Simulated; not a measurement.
# Response to strain in TaC

Consider TaC in the rock salt structure (space group Fm-3m, No. 225; a = 4.476 Å; relaxed with 0.1 eV smearing). Axes: x, y, z lie along the cube axes.

Strains are applied to the cell and any free atomic positions relax; under biaxial strain the out-of-plane vector relaxes too; under stress the whole cell relaxes.

Calculations: PBE, scalar-relativistic without spin-orbit coupling, earlier PAW set.

Notes on the quantities. pressure: mean of the normal stresses, compression positive; energy relative to the base: free energy F.

| change | pressure | energy relative to the base | shortest interatomic distance |
|---|---|---|---|
| base | 0.0 GPa | 0 meV/atom | 2.238 Å |
| biaxial strain −0.66 %, plane normal [001], relaxed out of plane | 3.7 GPa | +2.5 meV/atom | 2.223 Å |
| biaxial strain −4.02 %, plane normal [110], relaxed out of plane | 20.8 GPa | +83 meV/atom | 2.148 Å |
| biaxial strain +1.73 %, plane normal [111], relaxed out of plane | -6.7 GPa | +12 meV/atom | 2.255 Å |
| biaxial strain +4.61 %, plane normal [111], relaxed out of plane | -16.3 GPa | +84 meV/atom | 2.284 Å |
| isotropic strain +5.07 % | -35.1 GPa | +0.224 eV/atom | 2.351 Å |
| uniaxial strain ε_zz = −4.29 % | 17.1 GPa | +55 meV/atom | 2.142 Å |
| uniaxial stress, 5 GPa tension along z | – | +1.3 meV/atom | 2.236 Å |
| tensor shear ε_xy = −0.62 % | 0.0 GPa | +1.0 meV/atom | 2.238 Å |
| uniaxial stress, 8 GPa compression along x | – | +3.0 meV/atom | 2.213 Å |

Stability under load was not tested beyond the relaxation. The final runs are not spin-polarised. An odd electron count without spin: TaC.
